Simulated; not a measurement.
**What uniaxial strain ε_xx = −2.50 % does to WC**

The parent structure is WC (space group P-6m2, No. 187; a = 2.922 Å, c = 2.846 Å; relaxed with 0.1 eV smearing). Axes: x lies along a and z along c of the hexagonal cell.

It is then changed as follows: uniaxial strain ε_xx = −2.50 %, all other strain components held at zero, atoms relaxed at fixed cell.

All numbers come from PBE, spin-orbit coupling left out. k-mesh 23×23×20 (Γ-centred); smearing 0.1 eV (Fermi–Dirac).

The volume per atom drops by 0.263 Å³, from 10.53 Å³ to 10.26 Å³ and the space group becomes Amm2 (No. 38) (base: P-6m2 (No. 187)). The shortest interatomic distance decreases by 0.0207 Å (2.207 Å → 2.187 Å) and the energy increases by 15 meV/atom. The pressure (mean of the normal stresses, compression positive) goes from zero to 9.9 GPa and the band gap is still zero. The stress (xx, yy, zz, yz, xz, xy; compression positive) comes out as (19.2, 6.0, 4.5, 0.0, 0.0, 0.0) GPa.

Final structure:

```xyz
2
Lattice="2.8494 0.0000 0.0000 -1.4247 2.5309 0.0000 0.0000 0.0000 2.8462" Properties=species:S:1:pos:R:3 pbc="T T T"
W      0.0000     0.0043     0.0000
C      0.0000     1.6830     1.4231
```

Cost of the whole job for the changed cell (relaxation, final SCF and bands): roughly 110 core-seconds.

Whether these cells are dynamically stable was not tested. The final runs are not spin-polarised.
